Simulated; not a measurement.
A structure of Y-slab on PtSe2 (a run towards one local minimum of the spacing) (PtSe2 octahedral (1T); facing atoms over hollows or bridges; layers strained to one cell) off equilibrium:

```yaml
crystal:
  lattice:
    - [3.70673, 0.00000, 0.00000]
    - [-1.85337, 3.21013, 0.00000]
    - [0.00000, 0.00000, 31.95000]
  atoms:
    - { symbol: Se, position: [0.66667, 0.33333, 0.28169] }
    - { symbol: Pt, position: [0.00000, 0.00000, 0.32269] }
    - { symbol: Se, position: [0.33333, 0.66667, 0.36369] }
    - { symbol: Y, position: [0.00000, 0.00000, 0.45446] }
    - { symbol: Y, position: [0.33333, 0.66667, 0.54241] }
    - { symbol: Y, position: [0.00000, 0.00000, 0.63036] }
    - { symbol: Y, position: [0.33333, 0.66667, 0.71831] }
```

Calculation: PBE+D3(BJ) (plane waves to 420 eV, PAW). Spin–orbit coupling is left out. Its k-point mesh 15×15×1, Fermi–Dirac width 0.05 eV. A dipole correction is on.

Q: What forces act on the atoms (eV/Å, in the order given)?

A: 
| atom | Fx | Fy | Fz |
|---|---|---|---|
| Se1 | 0.000 | 0.000 | -0.344 |
| Pt2 | 0.000 | 0.000 | -0.025 |
| Se3 | 0.000 | 0.000 | 1.355 |
| Y4 | 0.000 | 0.000 | -0.821 |
| Y5 | 0.000 | 0.000 | -0.138 |
| Y6 | 0.000 | 0.000 | 0.161 |
| Y7 | 0.000 | 0.000 | -0.187 |
